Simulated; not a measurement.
Start from MgS in the rock salt structure (space group Fm-3m, No. 225; a = 5.129 Å). Axes: x, y, z lie along the cube axes.

The values are results of Kohn–Sham DFT with the LDA functional, run with PAW and 420 eV plane waves, no SOC, not measurements.

Base values:

The valley order comes out as X along ⟨100⟩ 2.65 eV; Γ 3.83 eV.

The change: compressive biaxial strain of 2.08 % in the plane normal to [111], as in epitaxy on a mismatched substrate; the out-of-plane cell vector and the atoms relax.

**Question.** How does this affect the valley order?

**Answer.** The valley order (the lowest conduction-band minima on the path, energy above the VBM, named in the base's zone) changes from X along ⟨100⟩ 2.65 eV; Γ 3.83 eV to X along ⟨100⟩ 2.57 eV; Γ 3.93 eV. The three X valleys stay equivalent, since the strain keeps the threefold axis along [111].

**Question.** Estimate the effect on the ratio −ε⊥/ε∥.

**Answer.** The ratio −ε⊥/ε∥ comes out as 0.57.

The levels and masses belong to the bands next to the band gap. Stability against distortions was not tested.
